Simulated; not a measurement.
We look at the strain energy of ZnO, cell A over cell B. The value is E(A) − E(B), in meV per atom.

A: ZnO (wurtzite, P6₃mc), 4 atoms in the cell, strained: lattice held at the given values, k-point mesh 10×10×6 on the run's own vectors.
```yaml
crystal:
  lattice:
    - [3.36684, 0.00000, 0.00000]
    - [-1.68342, 2.91577, 0.00000]
    - [0.00000, 0.00000, 5.11762]
  atoms:
    - { symbol: Zn, position: [0.66667, 0.33333, 0.49314] }
    - { symbol: Zn, position: [0.33333, 0.66667, 0.99314] }
    - { symbol: O, position: [0.66667, 0.33333, 0.88717] }
    - { symbol: O, position: [0.33333, 0.66667, 0.38717] }
```

B: ZnO (wurtzite, P6₃mc), 4 atoms in the cell, strained: lattice held at the given values, k-point mesh 11×11×6 on the run's own vectors.
```xyz
4
Lattice="3.2373 0.0000 0.0000 -1.6187 2.8036 0.0000 0.0000 0.0000 5.2221" Properties=species:S:1:pos:R:3 pbc="T T T"
Zn     1.6187     0.9345     2.6141
Zn     0.0000     1.8691     0.0031
O      1.6187     0.9345     4.5940
O      0.0000     1.8691     1.9829
```

All numbers come from an electronic-structure code, plane waves with PAW, the program's default PAW set, cutoff 420 eV, 500 eV for r2SCAN. The structures are at rest with PBE, within the held lattices; other levels are single points on them. HSE06 runs on coarser k-point meshes, mended by the PBE difference between the two meshes. Neutral cells; Fermi-Dirac smearing of at most 0.05 eV in the solids, energies taken to zero width. The lattices are those relaxed with PBE or held as stated, so at other levels the solids can be strained, which adds to the spread. A dispersion term (D3(BJ), or D4 for r2SCAN) was computed beside these levels and is taken off wherever the name lacks it. No zero-point or thermal terms.

Problem. Give the value at the level PBE.

Solution. 3 meV/atom for A less B, so ZnO (wurtzite, P6₃mc) (B) lies lower.

Problem. How does the value move with the functional?

Solution. 
```json
[
 {"Method": "r2SCAN", "value (meV/atom)": "30", "less PBE": "27"},
 {"Method": "HSE06", "value (meV/atom)": "23", "less PBE": "20"}
]
```

The levels span 27 meV/atom, from PBE (3) to r2SCAN (30).
